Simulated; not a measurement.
Defect migration in CdWO4 (P2/c): Cd vacancy, charge state -2. The step: a nearby Cd atom hops onto the vacant site; the atom moves 3.12 Å along (0.00, 0.34, 0.46) of the unit cell; the moving atom starts with neighbours O at 2.22, O at 2.28, O at 2.32, O at 2.33, O at 2.34, O at 2.42 Å and ends with O at 2.22, O at 2.27, O at 2.32, O at 2.33, O at 2.34, O at 2.42 Å. DFT values are from the program (plane-wave PAW, 420 eV unless said) in a cell of 96 host sites, spin-restricted, static, with no finite-size correction. The charge state is imposed; whether it is stable for some Fermi level was not computed. Forms of the defect that were not tried may lie lower. For the PBE band: the saddle point's order was not checked, and it lies on a symmetry element of the cell, where a band can be held.

| Level | Forward barrier (eV) | Cost of the band or of the saddle's single point |
|---|---|---|
| CHGNet universal potential (has no charge state), its own band | 0.88 | - |
| PBE, the Γ point alone, band relaxed | 0.92 | very roughly 40 core-minutes |
| PBE, a 2×2×2 k-point mesh shifted by half a step, same geometries | 0.91 | about 11 core-minutes (a rough figure) |

The program is a first-principles code.
